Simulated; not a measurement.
The parent structure is CaO in the rock salt structure (space group Fm-3m, No. 225).

```
CaO
1.0
    0.00000     2.41538     2.41538
    2.41538     0.00000     2.41538
    2.41538     2.41538     0.00000
O Ca
1 1
Direct
  0.00000   0.00000   0.00000
  0.50000   0.50000   0.50000
```

Cartesian axes are those of the cell as printed.

Computed with PBE (PAW, no spin-orbit coupling), earlier PAW set.

Strains are applied to the cell and any free atomic positions relax; under biaxial strain the out-of-plane vector relaxes too.

One change was made to it. Results:

| quantity | base | after |
|---|---|---|
| pressure | 0.00 GPa | -10.93 GPa |
| electron mass | 1.4 mₑ along k, 0.44 mₑ across (at X) | 0.36 mₑ (at Γ) |

**Question.** Which of these changes matches the shifts?
A) isotropic strain +4.80 %
B) isotropic strain +0.36 %
C) isotropic strain +2.77 %
D) biaxial strain +0.50 %, plane normal [110], relaxed out of plane
E) isotropic strain +2.10 %

**Answer.** A, isotropic strain +4.80 %. For comparison, the electron mass in the other runs: isotropic strain +2.10 % gives 1.4 mₑ along k, 0.46 mₑ across (at X); isotropic strain +2.77 % gives 1.5 mₑ along k, 0.47 mₑ across (at X); isotropic strain +0.36 % gives 1.4 mₑ along k, 0.45 mₑ across (at X); biaxial strain +0.50 %, plane normal [110], relaxed out of plane gives 1.4 mₑ along k, 0.44 mₑ across (at T).

A biaxial case was relaxed in a doubled cell and then solved in the primitive one. The levels and masses belong to the bands next to the band gap. Masses are band curvatures over ±0.01 Å⁻¹ around the edge. Along k means along the line from Γ to the band edge. Stability against distortions was not tested.
